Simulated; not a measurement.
# Layer couplings of Ru

Some of 14 computed stackings. The model is E = E0 − Σ J_n ⟨s_i s_(i+n)⟩ a layer, n up to 3.

The numbers are results of PBE (plane waves to 420 eV, PAW), not measurements. Spin–orbit coupling is left out; the runs are not spin-polarised.

| Hägg sequence | E − E(3C) (meV a layer) |
|---|---|
| --+-+-++ | -76 |
| -+ | -113 |
| --++ | -32 |
| --+ | -75 |
| ----+-+ | -60 |
| ---+ | -57 |
| ----++++ | -21 |
| ---++-++ | -49 |
| ---++ | -34 |

A fit to all 14 stackings, including those not listed here, gives J1 = -58, J2 = +7, J3 = 0 meV, rms error 4.9 meV a layer.
